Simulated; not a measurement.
We consider MgB4 (Pnma, No. 62), described by PBEsol (PAW).

Run with plane-wave cutoff 520 eV, 8×6×6 k mesh (along the axes of the cell as run), Fermi–Dirac smearing 0.01 eV, scalar-relativistic PAW data made under PBE.

Cell (measured lattice):

```
CELL_PARAMETERS angstrom
      4.42800     0.00000     0.00000
      0.00000     5.46400     0.00000
      0.00000     0.00000     7.47200
ATOMIC_POSITIONS crystal
  Mg 0.25000 0.55131 0.86362
  Mg 0.25000 0.05131 0.63638
  Mg 0.75000 0.44869 0.13638
  Mg 0.75000 0.94869 0.36362
  B  0.25000 0.72451 0.15626
  B  0.25000 0.22451 0.34374
  B  0.75000 0.27549 0.84374
  B  0.75000 0.77549 0.65626
  B  0.25000 0.05801 0.14660
  B  0.25000 0.55801 0.35340
  B  0.75000 0.94199 0.85340
  B  0.75000 0.44199 0.64660
  B  0.05790 0.63079 0.56543
  B  0.44210 0.13079 0.93457
  B  0.55790 0.36921 0.43457
  B  0.94210 0.86921 0.06543
  B  0.94210 0.36921 0.43457
  B  0.55790 0.86921 0.06543
  B  0.44210 0.63079 0.56543
  B  0.05790 0.13079 0.93457
```

Q: Estimate the band gap, smallest direct gap on the k points sampled and Γ–Γ gap that the calculation returns.

A: 
band gap: 0.23 eV (indirect)
smallest direct gap on the k points sampled: 0.69 eV
Γ–Γ gap: 0.76 eV

Note: cell and atoms aren't relaxed at this level (largest force component 0.34 eV/Å, pressure -3.9 GPa).

Computed values are for the static lattice.

Computing time: very roughly 2.2 core-minutes.

The program is a quantum-chemistry and plane-wave code.
